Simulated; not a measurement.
Unnamed-code run on RbSrCO3F (P3m1, 7 atoms in the cell): self-consistent single point

Computed with PBEsol, default PAW files made with PBE (plane waves; the unnamed code).

This input was run:

Unnamed-code input:
```yaml
# RbSrCO3F
crystal:
  lattice:
    - [5.390965, 0.000000, 0.000000]
    - [-2.695482, 4.668712, 0.000000]
    - [0.000000, 0.000000, 4.879866]
  atoms:
    - { symbol: Rb, position_ang: [2.695485, 1.556236, 0.049999] }
    - { symbol: Sr, position_ang: [0.000000, 0.000000, 2.439933] }
    - { symbol: C, position_ang: [-0.000002, 3.112476, 2.439933] }
    - { symbol: O, position_ang: [0.000003, 4.419884, 2.439933] }
    - { symbol: O, position_ang: [1.132254, 2.458768, 2.439933] }
    - { symbol: O, position_ang: [-1.132248, 2.458768, 2.439933] }
    - { symbol: F, position_ang: [0.000000, 0.000000, 0.000000] }
basis:
  ecutwfc: 420.0
kpoints:
  mp_grid: { grid: [5, 5, 5] }
hamiltonian:
  xc: pbesol
  pseudopotentials: { kind: paw }
scf:
  occupations: { method: fermi_dirac, width: 0.02 }
output:
  forces: true
  eigenvalues: true
  stress: true
```

The program printed (abridged):

```
WARN the atoms were moved onto the symmetric positions of the space group found under crystal.symmetry.tolerance 1.0e-5 (fractional …
WARN dft: RAYON_NUM_THREADS=1 ignored (pool sized by the plan → 1); use --threads N
Pseudopotentials: kind: paw
Pseudopotential: Rb, paw, valence charge 9
Pseudopotential: Sr, paw, valence charge 10
Pseudopotential: C, paw, valence charge 4
Pseudopotential: O, paw, valence charge 6
Pseudopotential: F, paw, valence charge 7
Crystal: 7 atoms, lattice volume = 122.821 Å³
Basis set: ecut = 420 eV, 2387 PW (Γ), exchange–correlation on 80×80×72 points (8 copies of the dense FFT grid, shifted against one another)
Bands: 31, of which v1, the nominal top of the filled ones, is band 24 counted from 1 (23 counted from 0)
Symmetry: 6 space group operations
Space group: P3m1 (ITA 156), of the structure as read, at distance tolerance 5.0e-5 Å
k-points: 19 of 125 (time reversal used)
PAW frozen core: Rb, regenerated for the run's functional, and the local potential with it
PAW frozen core: Sr, regenerated for the run's functional, and the local potential with it
PAW frozen core: C, regenerated for the run's functional, and the local potential with it
PAW frozen core: O, regenerated for the run's functional, and the local potential with it
PAW frozen core: F, regenerated for the run's functional, and the local potential with it
Initial density: superposition of atomic densities (neutral atoms: chi_scale 0, normalization atom), corrected by the library's trained network
Initial wavefunctions: pseudopotential atomic-orbital guess
Eigensolver: davidson
Functional: x = pbesol(κ = 0.804, μ = 0.12345679012345678), c = pbesol(β = 0.046)
SCF iter   1: F=—  HF=-9445.684378 eV  |F-HF|=—  |Δ(HF+E_count)|=         —  Δρ=9.00e-3  dr2=7.04e-2  ethr=1.77e-3  ⟨swp⟩=8.6  Hψ=3408  notcnv=0
all-band conjugate gradients solve this SCF's bands
preconditioner: auto → Resta (q_TF=auto, 2.333 Å⁻¹)
SCF iter   2: F=—  HF=-9445.666897 eV  |F-HF|=—  |Δ(HF+E_count)|=   1.75e-2  Δρ=2.06e-3  dr2=4.25e-3  ethr=1.47e-4  ⟨swp⟩=2.4  Hψ=1252  notcnv=0  defer=35
SCF iter   3: F=—  HF=-9445.667029 eV  |F-HF|=—  |Δ(HF+E_count)|=   1.32e-4  Δρ=7.83e-4  dr2=9.38e-4  ethr=8.85e-6  ⟨swp⟩=2.0  Hψ=1066  notcnv=0  defer=35
SCF iter   4: F=—  HF=-9445.667683 eV  |F-HF|=—  |Δ(HF+E_count)|=   6.55e-4  Δρ=4.45e-4  dr2=2.79e-4  ethr=1.95e-6  ⟨swp⟩=2.0  Hψ=797  notcnv=0  defer=35
SCF iter   5: F=—  HF=-9445.667929 eV  |F-HF|=—  |Δ(HF+E_count)|=   2.46e-4  Δρ=2.06e-4  dr2=6.34e-5  ethr=5.81e-7  ⟨swp⟩=2.0  Hψ=850  notcnv=0  defer=35
SCF iter   6: F=—  HF=-9445.668036 eV  |F-HF|=—  |Δ(HF+E_count)|=   1.07e-4  Δρ=4.36e-5  dr2=4.31e-6  ethr=1.32e-7  ⟨swp⟩=2.0  Hψ=997  notcnv=0  defer=35
SCF iter   7: F=—  HF=-9445.668045 eV  |F-HF|=—  |Δ(HF+E_count)|=   9.17e-6  Δρ=9.64e-6  dr2=1.38e-7  ethr=8.98e-9  ⟨swp⟩=2.0  Hψ=850  notcnv=0  defer=35
SCF iter   8: F=-9445.668045 eV  HF=-9445.668045 eV  |F-HF|=1.09e-8  |Δ(HF+E_count)|=   2.04e-7  Δρ=2.19e-6  dr2=4.73e-9  ethr=2.08e-10  ⟨swp⟩=11.0  Hψ=3094  notcnv=0
SCF 1 converged in 8 iterations: F = -9445.668045 eV  dr2 = 4.73e-9
SCF converged after 8 iterations
Free energy (F): -9445.668045 eV
Harris-Foulkes:  -9445.668045 eV  (|F-HF|=1.09e-8)
Internal energy: -9445.668045 eV  (E = F + TS)
E sigma→0 (E₀):  -9445.668045 eV
Fermi energy:    5.726942 eV
--- Per-component energies (eV) ---
  E_band       = -311.525972
  E_kinetic    = 1258.093799
  E_local      = -3484.316365  (includes V_loc(G=0)·N_el)
  E_nonlocal   = 623.522707
  E_hartree    = 1144.508302
  E_xc         = -645.449798
  E_vxc        = -738.274599  (∫ρ·V_xc dr)
  E_paw        = -5959.809933  (= ΣΔE_a)
  E_vpaw       = -259.577460  (= ΣTr[D̂ρ^β])
  E_aug_tail   = 0.009359  (compensation charges beyond the density's cutoff)
  E_ewald      = -2382.653542
  E_core_change = 0.427425  (= ΣΔE_core)
  E_smearing   = -0.000000  (= −TS)
  E_closure    = -0.000000  (closes the sum)
  Σ components = -9445.668045   (vs F -9445.668045, Δ=0.00e0)
--- Forces (eV/Å), atoms counted from 1 ---
  atom   1  Rb    -0.00000000    -0.00000000    -0.07645533
  atom   2  Sr    -0.00000000    -0.00000000     0.04655849
  atom   3  C     -0.00000000     0.00000000     0.00434172
  atom   4  O     -0.00000004    -0.72356797     0.00279657
  atom   5  O     -0.62662823     0.36178402     0.00279657
  atom   6  O      0.62662827     0.36178395     0.00279657
  atom   7  F      0.00000000     0.00000000     0.01716345
  max |Σ_I F_I| component: 1.97e-6 eV/Å
--- Stress (GPa, compression-positive) ---
       -4.469589      -0.000000      -0.000000
       -0.000000      -4.469589      -0.000000
       -0.000000      -0.000000      -2.802005
  P = ⅓ Tr σ = -3.9137 GPa (-39.137 kbar)
  The stress holds the Pulay correction. Without it, at fixed plane waves, as pw.x and ABINIT print it: P = -4.3676 GPa
--- Band table (eV; the first three rows and the last of 19) ---
  k-point 0: bands = ["-28.7763", "-21.1437", "-17.5561", "-17.2407", "-14.4545", "-14.4545", "-10.9857", "-10.8936", "-10.8936", "-5.3052", "-5.3052", "-5.2656", "-3.8575", "-1.6165", "-1.6165", "-1.4651", "1.1514", "1.1514", "1.3329", "2.3039", [...]
  k-point 1: bands = ["-28.7740", "-21.1417", "-17.5587", "-17.2955", "-14.4534", "-14.4534", "-10.8907", "-10.8907", "-10.8300", "-5.4050", "-5.3081", "-5.3081", "-3.6548", "-1.6422", "-1.6422", "-1.5420", "0.9732", "1.1126", "1.1126", "2.2979", [...]
  k-point 2: bands = ["-28.7704", "-21.1385", "-17.5629", "-17.3808", "-14.4517", "-14.4517", "-10.8860", "-10.8860", "-10.5725", "-5.5827", "-5.3130", "-5.3130", "-3.3625", "-1.6832", "-1.6832", "-1.6773", "0.4266", "1.0503", "1.0503", "2.2902", [...]
  k-point 18: bands = ["-28.7680", "-21.1341", "-17.5868", "-17.3893", "-14.5958", "-14.4501", "-10.7606", "-10.6895", "-10.5688", "-5.3750", "-5.3538", "-5.3002", "-3.2096", "-1.9624", "-1.6028", "-1.5922", "0.4021", "0.9492", "1.1577", "1.4220", [...]
```

The run converged in 8 iterations.

The starting cell comes from a database of computed structures (which also holds hypothetical and non-ambient phases and stackings), without a prior relaxation at this level. Its lattice was rescaled by up to half a per cent. One atom was moved a little off its site on purpose. With a pressure of about -4 GPa the cell is away from its equilibrium volume at this level. The unnamed code's pressure includes its estimate of the finite-basis (Pulay) stress.
